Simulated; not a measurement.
# A constructed model of the (111) surface of fcc Ir, a pseudomorphic layer of Si in the host's stacking (bottom of the slab: a bare face, its two planes held)

Method: PBE (plane waves to 420 eV, PAW).

Slab: 7 atoms, 13.3 Å thick at the start with caps and adatoms (thin: gaps and levels are the slab's own); k 16x16x1, smearing 0.1 eV, dipole-corrected; 2 atoms held, the rest relaxed; symmetry of the start imposed; no spin, no spin-orbit, no U. It is one candidate, not shown to be the stable structure of the face.

```yaml
work_function_of_the_top_face: 5.03 eV
energy_released_by_relaxation: 0.075 eV
cost: very roughly 70 core-seconds
```
